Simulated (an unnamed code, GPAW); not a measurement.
An unnamed-code input for a self-consistent single point of SiNi (Pmmn, 4 atoms in the cell) (DFT, LDA (PW92), plane waves, PAW files made with PBE):

Unnamed-code input:
```yaml
crystal:
  lattice:
    - [2.953070, 0.000000, 0.000000]
    - [0.000000, 3.291811, 0.000000]
    - [0.000000, 0.000000, 4.693821]
  atoms:
    - { symbol: Si, position: [0.000000, 0.000000, 0.156860] }
    - { symbol: Si, position: [0.500000, 0.500000, 0.843140] }
    - { symbol: Ni, position: [0.000000, 0.000000, 0.657500] }
    - { symbol: Ni, position: [0.500000, 0.500000, 0.342500] }
kpoints:
  mp_grid:
    grid: [8, 7, 5]
hamiltonian:
  xc: lda
  pseudopotentials:
    paw: { folder: ./paw }
    kind: paw
scf:
  occupations:
    method: fermi_dirac
    width: 0.05
output:
  forces: true
  eigenvalues: true
  stress: true
```

Write the same calculation as an input for GPAW.

One input that does it (others would too):

```python
from ase import Atoms
from ase.units import GPa
from gpaw import GPAW, PW, FermiDirac

atoms = Atoms(['Si', 'Si', 'Ni', 'Ni'],
              cell=[[2.953070, 0.000000, 0.000000],
                    [0.000000, 3.291811, 0.000000],
                    [0.000000, 0.000000, 4.693821]],
              positions=[[0.000000, 0.000000, 0.736273],
                         [1.476535, 1.645906, 3.957548],
                         [0.000000, 0.000000, 3.086187],
                         [1.476535, 1.645906, 1.607634]],
              pbc=True)

calc = GPAW(mode=PW(800),
            xc='LDA',
            kpts={'size': (8, 7, 5), 'gamma': True},
            occupations=FermiDirac(0.05),
            nbands=-8,
            symmetry={'symmorphic': False, 'tolerance': 0.0005},
            maxiter=100)

atoms.calc = calc

energy = atoms.get_potential_energy()
print('Energy (eV):', round(energy, 6))
forces = atoms.get_forces()
print('Forces (eV/Ang):')
print(forces.round(5))
stress = atoms.get_stress()
print('Stress (GPa, Voigt):', (stress / GPa).round(4))
```

Basis, cutoffs, solver keys and any potentials are the target program's own. This input uses DFT LDA (Perdew-Wang 92), plane waves, GPAW PAW datasets LDA (gpaw-data 1.0.1). LDA parametrisations can differ slightly between programs.

The starting cell comes from a database of computed structures (which also holds hypothetical and non-ambient phases and stackings), without a prior relaxation at this level. Its lattice was rescaled by a random factor within 2.5 % of one.
